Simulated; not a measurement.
# Mn3Rh: response to strain

The reference is Mn₃Rh in the Cu3Au type structure (space group Pm-3m, No. 221; a = 3.553 Å; not spin-polarised; relaxed with 0.1 eV smearing). Axes: x, y, z lie along the cube axes.

Strains are applied to the cell and any free atomic positions relax; under biaxial strain the out-of-plane vector relaxes too; under stress the whole cell relaxes.

The values are results of PBEsol (plane waves to 420 eV, PAW, no spin-orbit coupling), not measurements.

Notes on the quantities. energy relative to the base: free energy F; pressure: mean of the normal stresses, compression positive.

| case | energy relative to the base | space group | pressure |
|---|---|---|---|
| base | 0 meV/atom | Pm-3m (No. 221) | 0.0 GPa |
| biaxial strain −3.44 %, plane normal [001], relaxed out of plane | +39 meV/atom | P4/mmm (No. 123) | 11.4 GPa |
| biaxial strain −1.15 %, plane normal [001], relaxed out of plane | +4.0 meV/atom | P4/mmm (No. 123) | 3.4 GPa |
| biaxial strain −0.94 %, plane normal [001], relaxed out of plane | +2.6 meV/atom | P4/mmm (No. 123) | 2.7 GPa |
| isotropic strain −1.91 % | +37 meV/atom | Pm-3m (No. 221) | 20.0 GPa |
| uniaxial strain ε_yy = −1.22 % | [?] | P4/mmm (No. 123) | [?] |
| uniaxial stress, 2 GPa compression along z | +0.5 meV/atom | P4/mmm (No. 123) | – |

What belongs in the blanks?


- uniaxial strain ε_yy = −1.22 %, energy relative to the base: +2.3 meV/atom
- uniaxial strain ε_yy = −1.22 %, pressure: 3.8 GPa

Stability under load was not tested beyond the relaxation. Parallel Mn moments seeded for the base were not kept, and antiferromagnetic orders were not tried. All final runs are without spin polarisation. Real Mn₃Rh is a non-collinear (triangular) antiferromagnet, so these values describe a hypothetical non-magnetic state, whose cell shrank from a starting a = 3.813 Å to 3.553 Å, and not the response of the real material.

The program is a first-principles code.
